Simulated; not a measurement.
By hand: formation energy of the neutral V_O in TiO2 (rutile, P4₂/mnm)

Consider the formation energy of the neutral V_O in TiO2 (rutile, P4₂/mnm). Reaction: 24 TiO2 (rutile) → cell A + 1/2 O2 (gas).

A: a supercell of 72 sites of TiO2 (rutile, P4₂/mnm) with one empty O site amid 3 Ti; partly filled levels with PBE, though the host itself has a gap; spin state with PBE: run without spin. The two electrons that the missing O leaves behind can also settle on Ti as Ti³⁺ with unpaired spins; such states were not tried, and may lie lower.

The program with PAW potentials; structures come from PBE relaxations, nuclei static, no net charge. The program runs with its default PAW set. Other levels take these structures. The lattices are those relaxed with PBE, so at other levels the solids can be strained, which adds to the spread. Larger cells are relaxed from a start prepared with the learned potential CHGNet, on a coarser mesh till forces fall under 0.03 eV/Å, which some starts already meet. A dispersion term (D3(BJ), or D4 for r2SCAN) was computed beside these levels and is taken off wherever the name lacks it. Mesh and cell size may move defect energies by 0.1 eV or more. The value holds for the reservoirs listed; other chemical potentials shift it.

Total energies of the cells in eV, at zero smearing width. They compare only within one column; the weights balance every element.

| cell | atoms | weight | r2SCAN | PBE+D3(BJ) |
|---|---|---|---|---|
| A: TiO2:V_O | 71 | +1 | -86939.61411 | -86775.52960 |
| TiO2 (rutile) | 72 | −1 | -87510.63953 | -87345.14160 |
| O2 (gas) | 2 | +1/2 | -1131.96020 | -1129.94420 |

r2SCAN: (-86939.61411) − (-87510.63953) + 1/2 × (-1131.96020) = 5.045 eV.

PBE+D3(BJ): (-86775.52960) − (-87345.14160) + 1/2 × (-1129.94420) = 4.640 eV.

What follows from the r2SCAN value: The value above is the O-rich limit, with O2 (gas) as reservoir. The host forms with -3.32 eV/atom at this level, so before it gives way to its other element Δμ(O) can go down to -3.32 × 3/2 = -4.98 eV (other compounds may narrow the range). The defect releases 1 O, so the O-poor limit is 5.05 + 1 × (-4.98) = 0.07 eV.
